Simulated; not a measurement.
# O interstitial started as a split pair with O in rutile SnO2

These are PBE, PAW (plane waves to 420 eV) values and carry that method's errors. Cell: 72 sites, 2×2×3; final energies on a 2×2×2 shifted mesh. Site at the start: split with O. Charged cells carry a point-charge image correction with potential alignment at far atoms. Dielectric constants: PBE linear response of the host. Host gap at this level: 0.68 eV. These values are not converged in cell size to better than tenths of an eV. Levels are measured in PBE's own, too narrow, gap. Spin–orbit coupling is left out; it matters little here, as the band edges are O 2p and Sn 5s states. Each state is the lowest found from its start.

Formation energies E_f are given with the Fermi level at the valence-band maximum. Chemical conditions: O-rich (Δμ(O) = 0.00 eV; only phases computed here count, gases as isolated molecules at 0 K); Sn-rich (Δμ(O) = -2.31 eV, bounded by litharge SnO; only phases computed here count, gases as isolated molecules at 0 K). Reference phases: O: O2 molecule in a box.

The name describes the start; the neighbours show where the added atom ended. The largest move leaves out the two O atoms of the split pair.

```json
[
 {"charge": "+1†", "moment (μB)": "1.0", "largest move off a lattice site (Å)": "0.26", "neighbours of the added atom at the end (Å)": "O 1.39, Sn 2.09, O 2.41, Sn 2.48, O 2.52", "image correction with alignment (eV)": "0.26", "E_f, O-rich (eV)": "–", "E_f, Sn-rich (eV)": "–", "above the lowest spin state (eV)": "0.00"},
 {"charge": "0", "moment (μB)": "not spin-polarised", "largest move off a lattice site (Å)": "0.21", "neighbours of the added atom at the end (Å)": "O 1.50, Sn 2.06, Sn 2.23", "image correction with alignment (eV)": "0.00", "E_f, O-rich (eV)": "2.48", "E_f, Sn-rich (eV)": "4.79", "above the lowest spin state (eV)": "0.00"},
 {"charge": "0", "moment (μB)": "0.0", "largest move off a lattice site (Å)": "0.21", "neighbours of the added atom at the end (Å)": "O 1.50, Sn 2.06, Sn 2.23", "image correction with alignment (eV)": "0.00", "E_f, O-rich (eV)": "2.48", "E_f, Sn-rich (eV)": "4.79", "above the lowest spin state (eV)": "0.00"},
 {"charge": "−1†", "moment (μB)": "quenched", "largest move off a lattice site (Å)": "0.21", "neighbours of the added atom at the end (Å)": "O 1.50, Sn 2.06, Sn 2.23", "image correction with alignment (eV)": "-0.03", "E_f, O-rich (eV)": "–", "E_f, Sn-rich (eV)": "–", "above the lowest spin state (eV)": "0.00"},
 {"charge": "−2†", "moment (μB)": "not spin-polarised", "largest move off a lattice site (Å)": "0.21", "neighbours of the added atom at the end (Å)": "O 1.50, Sn 2.06, Sn 2.23", "image correction with alignment (eV)": "0.10", "E_f, O-rich (eV)": "–", "E_f, Sn-rich (eV)": "–", "above the lowest spin state (eV)": "0.00"}
]
```

† Not settled in this cell, so no level is given: charge +1: carriers not clearly localised, level within 0.1 eV of a band edge or past it; charge −1: a level filled in part, carriers not clearly localised, level within 0.1 eV of a band edge or past it; charge −2: carriers not clearly localised, level within 0.1 eV of a band edge or past it.

Starting moments that weren't kept: charge 0 began with 2 μB and ended with 0.0; charge −1 began with 1 μB and ended with 0.0.

No other site or start that was run ended lower by more than 0.1 eV.

Flagged in the runs: a host whose relaxation on this sampling wasn't shown to rest, a strain field that reaches the edge of the cell.
